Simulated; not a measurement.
A 48-atom cell of Re on the W site in monolayer 1H WS2, charge 0, off equilibrium (a step of a relaxation). Computed with PBE, PAW (plane waves to 420 eV). 3×3×1 Γ-centred k-points, spin-polarised from a moment of 1 μB. The relaxation began from host sites, with small random moves.

```
48
Lattice="12.750 0.000 0.000 -6.375 11.041 0.000 0.000 0.000 20.000" Properties=species:S:1:pos:R:3 pbc="T T T"
Re    -0.130     1.733     9.998
S      1.580     0.965    11.536
S      1.581     0.963     8.464
W     -1.597     4.588     9.998
S      0.026     3.627    11.516
S      0.028     3.628     8.477
W     -3.190     7.360    10.000
S     -1.593     6.427    11.568
S     -1.593     6.427     8.431
W     -4.795    10.140    10.001
S     -3.202     9.212    11.566
S     -3.201     9.211     8.434
W      3.251     1.877    10.000
S      4.786     0.917    11.584
S      4.786     0.916     8.414
W      1.659     4.644     9.998
S      3.218     3.701    11.574
S      3.220     3.699     8.424
W      0.002     7.348     9.999
S      1.591     6.449    11.587
S      1.591     6.449     8.412
W     -1.603    10.131    10.000
S     -0.013     9.194    11.565
S     -0.013     9.194     8.434
W      6.363     1.835     9.999
S      7.955     0.914    11.568
S      7.954     0.913     8.429
W      4.801     4.613     9.999
S      6.387     3.682    11.569
S      6.388     3.682     8.427
W      3.174     7.353    10.000
S      4.789     6.452    11.570
S      4.789     6.451     8.429
W      1.582    10.115     9.999
S      3.171     9.191    11.569
S      3.171     9.189     8.430
W      9.553     1.819    10.000
S     11.101     0.891    11.602
S     11.100     0.890     8.398
W      7.979     4.600     9.999
S      9.567     3.674    11.570
S      9.566     3.672     8.428
W      6.380     7.372    10.000
S      7.971     6.442    11.571
S      7.971     6.442     8.429
W      4.753    10.127    10.001
S      6.369     9.212    11.573
S      6.369     9.211     8.428
```

Question: Which atoms (counted from 1) feel the largest forces, and how much energy is released by the end of this relaxation?

Answer: 
| atom | Fx | Fy | Fz | size (eV/Å) |
|---|---|---|---|---|
| Re1 | 0.27 | 0.58 | 0.01 | 0.64 |
| W16 | -0.24 | -0.33 | 0.00 | 0.41 |
| W13 | -0.32 | -0.04 | -0.02 | 0.33 |
| W4 | 0.21 | -0.04 | 0.01 | 0.21 |
| W10 | 0.13 | -0.08 | -0.03 | 0.16 |
Relaxation lowers the energy by 0.024 eV.
